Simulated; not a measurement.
**AlB2: response to strain**

Consider AlB₂ (space group P6/mmm, No. 191; relaxed with 0.1 eV smearing).

```
CELL_PARAMETERS angstrom
      2.99725     0.00000     0.00000
     -1.49863     2.59570     0.00000
      0.00000     0.00000     3.26649
ATOMIC_POSITIONS crystal
  Al 0.00000 0.00000 0.00000
  B  0.66667 0.33333 0.50000
  B  0.33333 0.66667 0.50000
```

Cartesian axes are those of the cell as printed.

Strains are applied to the cell and any free atomic positions relax; under biaxial strain the out-of-plane vector relaxes too; under stress the whole cell relaxes.

All numbers come from Kohn–Sham DFT with the PBEsol functional, run with PAW and 420 eV plane waves, without spin-orbit coupling.

Notes on the quantities. pressure: mean of the normal stresses, compression positive.

| change | volume per atom | pressure |
|---|---|---|
| base | 8.47 Å³ | 0.0 GPa |
| biaxial strain +1.49 %, plane normal [001], relaxed out of plane | 8.72 Å³ | -6.2 GPa |
| biaxial strain +3.77 %, plane normal [001], relaxed out of plane | [?] | [?] |
| biaxial strain +4.02 %, plane normal [001], relaxed out of plane | 9.17 Å³ | -15.2 GPa |
| isotropic strain +4.33 % | 9.62 Å³ | -19.6 GPa |
| uniaxial strain ε_yy = −3.38 % | 8.18 Å³ | 8.4 GPa |
| uniaxial stress, 2 GPa tension along z | 8.51 Å³ | – |

Task: Complete the table.

Result: 
- biaxial strain +3.77 %, plane normal [001], relaxed out of plane, volume per atom: 9.12 Å³
- biaxial strain +3.77 %, plane normal [001], relaxed out of plane, pressure: -14.4 GPa

Beyond what the load breaks, stability against distortions was not tested. All final runs are without spin polarisation. An odd electron count without spin: AlB2.
